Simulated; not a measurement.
Consider a (110) superlattice of 6 layers of Ge and 4 of GaAs (both in the zinc blende type), in-plane lattice that of InP; the cell holds Ge12Ga4As4.

All values below come from PBE (plane waves to 420 eV, PAW). Scalar-relativistic, without spin–orbit coupling; PBE gaps are too small against experiment. Its k-point mesh 7×5×2, Fermi–Dirac width 0.01 eV.

Problem. Predict its period and gap.

Solution. The period comes out as 20.08 Å, the in-plane lattice vector is 4.215 Å and the strain of bulk Ge held on this lattice, in plane and along the normal is +3.46 and +3.37 %, then -1.22 %. The strain of bulk GaAs held on this lattice, in plane and along the normal comes out as +3.74 and +3.66 %, then -1.51 %. The PBE gap of the superlattice over the mesh and listed points off it comes out as closed, bands overlapping by 0.2 eV.
